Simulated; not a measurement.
The starting structures come from a database of crystals and need not be the phases stable at ambient conditions.

 Where the default PAW files enter, the runs use the earlier of the program's two default sets.

# Evanescent states of HgF$_{2}$ (Fm-3m, fluorite, not sure to be the ambient phase, 3 atoms a cell, 14.7 Å³ an atom, -3 GPa at this level) along the normal of (111)

These are r2SCAN (plane waves, PAW) values and carry that method's errors.

No gap correction and no spin-orbit coupling.

Energies count from the valence-band top; κ is the least over a 12×12 mesh across the current.

| E (eV) | κ (1/Å) | where |
|---|---|---|
| 0.04 | 0.159 | Γ |
| 0.14 | 0.200 | Γ |
| 0.23 | 0.226 | Γ |
| 0.32 | 0.246 | Γ |
| 0.41 | ? | Γ |
| 0.49 | ? | Γ |
| 0.58 | ? | Γ |
| 0.68 | ? | Γ |
| 0.77 | ? | Γ |
| 0.85 | ? | Γ |
| 0.94 | ? | Γ |
| 1.03 | ? | Γ |
| 1.12 | ? | Γ |
| 1.22 | 0.143 | Γ |
| 1.30 | 0.118 | Γ |
| 1.40 | 0.085 | Γ |
| 1.49 | 0.012 | Γ |

What belongs in the gaps?


- 0.41, κ (1/Å): 0.262
- 0.49, κ (1/Å): 0.275
- 0.58, κ (1/Å): 0.261
- 0.68, κ (1/Å): 0.239
- 0.77, κ (1/Å): 0.224
- 0.85, κ (1/Å): 0.210
- 0.94, κ (1/Å): 0.196
- 1.03, κ (1/Å): 0.180
- 1.12, κ (1/Å): 0.163
